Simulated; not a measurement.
Consider Mg2Si (space group Fm-3m, No. 225; a = 6.3379 Å). Axes: x, y, z lie along the cube axes.

Calculations: r2SCAN (PAW, no spin-orbit coupling).

Strains are applied to the cell and any free atomic positions relax; under biaxial strain the out-of-plane vector relaxes too.

One change was made to it. Results:

```csv
quantity,base,after
pressure,0.00 GPa,-7.10 GPa
band gap,0.45 eV,0.50 eV
```

### Question
Which change produced these results?
(A) isotropic strain −0.74 %
(B) isotropic strain +5.93 %
(C) biaxial strain +2.41 %, plane normal [001], relaxed out of plane

### Answer
B, isotropic strain +5.93 %. For comparison, the band gap in the other runs: biaxial strain +2.41 %, plane normal [001], relaxed out of plane gives 0.30 eV; isotropic strain −0.74 % gives 0.42 eV.

Whether these cells are dynamically stable was not tested.
